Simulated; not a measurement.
Structure of amorphous Si24Ge24 (periodic cell): The frame is taken from the quench, at a set temperature of 300 K (mean kinetic temperature of the stretch 325 K), run with the CHGNet potential and a short-range wall. The volume is set by the preparation, not predicted. It is a model cell: composition and starting density were chosen by hand, and all elements were melted together. Levels lie close to the Fermi energy in this frame, and no moments were tried. The stretch lasted under a few ps.

```
GeSi
1.0
   10.31235     0.00000     0.00000
    0.00000    10.31235     0.00000
    0.00000     0.00000    10.31235
Si Ge
24 24
Direct
  0.98909   0.81436   0.22934
  0.97423   0.88539   0.44780
  0.78655   0.62688   0.62463
  0.02956   0.36521   0.92747
  0.19749   0.64177   0.70936
  0.58419   0.75054   0.88022
  0.95247   0.14021   0.95349
  0.80635   0.92244   0.90760
  0.62112   0.92130   0.06166
  0.84616   0.51108   0.97171
  0.98050   0.04363   0.15763
  0.19596   0.44769   0.25625
  0.70396   0.05600   0.74659
  0.66658   0.40313   0.87776
  0.45358   0.09792   0.77552
  0.81081   0.70329   0.84332
  0.32048   0.29600   0.37720
  0.00313   0.74175   0.62370
  0.45296   0.61712   0.99779
  0.78831   0.03866   0.48597
  0.44949   0.39759   0.96796
  0.22470   0.36471   0.04885
  0.59069   0.75809   0.59085
  0.16243   0.41295   0.74653
  0.17818   0.10524   0.27316
  0.36646   0.81643   0.33814
  0.80365   0.14347   0.27292
  0.29554   0.13286   0.04159
  0.56266   0.00255   0.55620
  0.71238   0.18400   0.95427
  0.36186   0.30334   0.77460
  0.02909   0.93447   0.80207
  0.85469   0.20390   0.63577
  0.50335   0.61863   0.22324
  0.21036   0.06404   0.67765
  0.67622   0.38856   0.64884
  0.53442   0.14482   0.13894
  0.49075   0.45983   0.46303
  0.16116   0.27573   0.53735
  0.19805   0.68734   0.20563
  0.39787   0.92487   0.91464
  0.97585   0.38147   0.27205
  0.88166   0.61933   0.17909
  0.73034   0.37750   0.19709
  0.64051   0.77554   0.35943
  0.18741   0.95078   0.45634
  0.37938   0.64939   0.55614
  0.25153   0.72492   0.93580
```

All values below come from PBE, scalar-relativistic without spin-orbit coupling (plane waves to 420 eV, PAW). Sampling: one k-point at (1/4, 1/4, 1/4); Fermi-Dirac width 0.05 eV; no spin polarisation. One k-point is coarse where levels lie close to the Fermi energy, as here: forces can move by some tenths of an eV/Å on a denser mesh.

**Question.** What static pressure (without the ions' kinetic part) does the frame have on this sampling and cutoff?

**Answer.** -1.08 GPa

**Question.** Give the DFT forces beside those of the CHGNet potential, and the mean absolute difference of the components.

**Answer.** 
```csv
atom,Fx,Fy,Fz,Fx CHGNet,Fy CHGNet,Fz CHGNet
Si1,0.40,0.65,-0.15,0.28,0.39,-0.06
Si2,-1.23,-0.49,0.37,-0.99,-0.34,0.17
Si3,0.15,-0.01,0.36,-0.08,0.16,0.31
Si4,-0.27,-0.06,0.06,-0.05,-0.14,-0.05
Si5,0.01,-0.43,0.06,0.00,-0.18,-0.02
Si6,0.68,0.68,-0.28,0.38,0.54,-0.20
Si7,-0.01,-0.19,-0.45,0.08,0.13,-0.28
Si8,-0.48,0.06,0.11,-0.22,0.01,0.12
Si9,-0.06,-0.25,0.03,-0.25,-0.15,-0.31
Si10,0.39,0.31,-0.15,0.28,0.25,-0.08
Si11,-0.06,-0.33,-0.03,0.01,-0.50,0.20
Si12,0.42,0.71,-0.07,0.23,0.32,-0.21
Si13,0.08,-0.23,0.57,-0.34,0.11,0.36
Si14,-0.19,-0.18,0.77,-0.01,-0.24,0.45
Si15,0.23,-0.59,-1.04,0.32,-0.66,-0.85
Si16,-0.04,-0.80,-0.06,-0.14,-0.54,-0.18
Si17,0.40,0.06,-0.48,0.38,0.59,-0.06
Si18,-0.94,-0.17,0.16,-0.27,-0.07,0.36
Si19,-0.29,0.00,-0.26,-0.38,-0.03,0.21
Si20,0.33,-0.35,-0.91,0.71,-0.06,-0.63
Si21,0.18,-0.16,0.30,0.12,-0.08,0.05
Si22,0.24,-0.15,-0.11,0.01,-0.20,-0.02
Si23,-0.21,0.18,0.79,0.07,-0.08,0.06
Si24,-0.58,-0.08,-1.11,-0.37,0.22,-0.77
Ge25,0.88,0.53,-0.42,0.24,0.20,-0.30
Ge26,0.05,-0.09,0.83,-0.08,-0.29,0.17
Ge27,-0.56,0.22,0.38,-0.21,0.24,0.15
Ge28,-0.06,-0.10,0.53,0.03,0.03,0.33
Ge29,-0.50,-0.64,-0.17,-0.13,-0.27,0.14
Ge30,-0.36,0.12,0.13,-0.07,-0.06,0.08
Ge31,0.47,0.86,-0.31,0.17,0.54,-0.09
Ge32,0.66,0.13,0.01,0.13,0.06,-0.21
Ge33,0.50,0.84,0.33,0.11,0.26,-0.07
Ge34,0.38,-0.65,0.90,0.08,-0.09,0.44
Ge35,0.12,-0.08,-0.03,0.17,0.07,-0.12
Ge36,0.26,0.43,-1.30,0.24,0.52,-0.60
Ge37,0.40,0.10,0.00,0.24,-0.20,-0.15
Ge38,0.31,-0.64,-0.06,0.02,-0.46,-0.11
Ge39,-1.08,0.19,1.30,-0.45,-0.06,1.00
Ge40,-0.17,0.10,-0.50,-0.06,0.03,-0.04
Ge41,0.08,-0.32,0.46,0.37,-0.14,0.43
Ge42,-0.47,-0.10,0.20,-0.47,0.17,0.19
Ge43,-0.82,-0.84,0.34,-0.33,-0.43,0.09
Ge44,-0.10,-0.03,-0.19,-0.11,-0.18,0.12
Ge45,0.23,0.45,-1.29,-0.08,0.04,-0.28
Ge46,1.31,0.58,0.40,0.82,0.35,0.20
Ge47,-0.10,0.60,-0.43,-0.09,0.35,-0.05
Ge48,-0.62,0.16,0.41,-0.28,-0.14,0.13
```
(forces in eV/Å)
Mean absolute difference 0.237 eV/Å against an r.m.s. DFT component of 0.49 eV/Å.
